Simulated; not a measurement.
Base system: PbS in the rock salt structure (space group Fm-3m, No. 225; a = 6.009 Å). Axes: x, y, z lie along the cube axes.

The values are results of plane-wave PAW DFT at the PBE level (unnamed code 420 eV), no SOC, not measurements.

Strains are applied to the cell and any free atomic positions relax.

One change was made to it. Results:

The electron mass goes from 0.16 mₑ (at L) to 0.19 mₑ along z, 0.14 mₑ across (at L); the band gap falls by 0.18 eV, from 0.49 eV to 0.31 eV.

Task: Name the change that was made.
A) tensor shear ε_xy = +0.57 %
B) tensor shear ε_xy = +1.14 %
C) tensor shear ε_xy = +2.00 %

Result: C, tensor shear ε_xy = +2.00 %. For comparison, the band gap in the other runs: tensor shear ε_xy = +0.57 % gives 0.44 eV; tensor shear ε_xy = +1.14 % gives 0.39 eV.

Spin-orbit coupling, missing from the scalar runs, can matter with Pb. Effective masses come from finite differences of ±0.01 Å⁻¹. No phonon test of stability was made.
